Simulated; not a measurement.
## Si: x(Ge) = 0.875, 8 atoms, Amm2

Consider Si in the diamond structure (space group Fd-3m, No. 227; a = 5.4443 Å).

The other end (x = 1) is Ge in the diamond structure (space group Fd-3m, No. 227): 22.84 Å³/atom, gap 0.36 eV.

Now apply this change: a fraction x = 0.875 of the Si sites is given to Ge, ordered in a cell of 8 atoms (starting symmetry Amm2) and fully relaxed.

Computed with r2SCAN/PAW, scalar-relativistic without spin-orbit coupling. k-mesh 8×5×5 (Γ-centred); smearing 0.05 eV (Fermi–Dirac), for the changed cell.

```json
[
 {"quantity": "volume per atom", "base": "20.17 Å³", "changed": "22.44 Å³", "shift": "+2.264 Å³"},
 {"quantity": "density", "base": "2.31 g/cm³", "changed": "4.96 g/cm³", "shift": "+2.65 g/cm³"},
 {"quantity": "shortest interatomic distance", "base": "2.357 Å", "changed": "2.413 Å", "shift": "+0.056 Å"},
 {"quantity": "band gap", "base": "0.78 eV", "changed": "0.45 eV", "shift": "-0.324 eV"},
 {"quantity": "gap character (in this cell's own zone, which can be folded)", "base": "–", "changed": "indirect, Γ → T", "shift": "–"},
 {"quantity": "electron mass", "base": "0.91 mₑ along k, 0.19 mₑ across (off the special points)", "changed": "0.24 mₑ along a, 0.085 mₑ along b, 0.12 mₑ along c (at T)", "shift": "–"},
 {"quantity": "valence-band top at Γ (three highest levels, from the VBM)", "base": "0.00, 0.00, 0.00 eV", "changed": "0.00, -0.02, -0.02 eV", "shift": "–"},
 {"quantity": "mixing energy", "base": "–", "changed": "+6 meV/atom", "shift": "–"},
 {"quantity": "bowing parameter b of this ordering, from Eg = [1−x] Eg[0] + x Eg[1] − b x [1−x]", "base": "–", "changed": "-0.4 eV", "shift": "–"}
]
```

Final structure:

```
CELL_PARAMETERS angstrom
      3.98956     0.00000     0.00000
      0.00000     3.98905     5.63890
      0.00000    -3.98905     5.63890
ATOMIC_POSITIONS crystal
  Ge 0.00000 0.75012 0.75012
  Ge 0.50000 0.75442 0.24841
  Ge 0.50000 0.24841 0.75442
  Ge 0.00000 0.24706 0.24706
  Ge 0.50000 0.62499 0.62499
  Ge 0.00000 0.62495 0.12507
  Ge 0.00000 0.12507 0.62495
  Si 0.50000 0.12498 0.12498
```

Each cell is one ordered arrangement of few atoms, which overstates ordering effects compared with a random alloy. Effective masses come from finite differences of ±0.01 Å⁻¹. Along k means along the line from Γ to the band edge. No phonon test of stability was made. The real Ge has an indirect gap at ambient pressure; r2SCAN orders its close-lying valleys differently. The conduction-band edge changes valley between Si, this alloy and Ge, so b describes no smooth bowing of a single band edge. k-point labels follow each cell's own Brillouin zone.
